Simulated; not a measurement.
Take ZrO2 in the fluorite structure (space group Fm-3m, No. 225; a = 5.116 Å) as the base. Axes: x, y, z lie along the cube axes.

It is then changed as follows: tensor shear ε_yz = −2.16 % (engineering shear γ = -0.0432), atoms relaxed at fixed cell.

Levels (PAW): PBE (420 eV, no spin-orbit coupling); HSE06+SOC (420 eV, with spin-orbit coupling).

The geometry is relaxed with PBE.

| Item | Value |
|---|---|
| PBE lowest conduction level above the VBM at special points | Γ 3.31 eV; X 3.75 eV; T 3.76 eV |

With HSE06+SOC at the same geometry, the lowest conduction level above the VBM at special points changes from Γ 3.31 eV; X 3.75 eV; T 3.76 eV to Γ 4.93 eV; X 5.31 eV; T 5.32 eV.

Single points use the geometry relaxed with PBE. HSE06 gaps are upper bounds (no full band path). Differences between runs with and without spin-orbit coupling are approximate. The levels and masses belong to the bands next to the band gap. The cells carry an imposed strain or load. No phonon test of stability was made. This is not the structure that ZrO2 has at room temperature and ambient pressure. k-point labels follow each cell's own Brillouin zone.
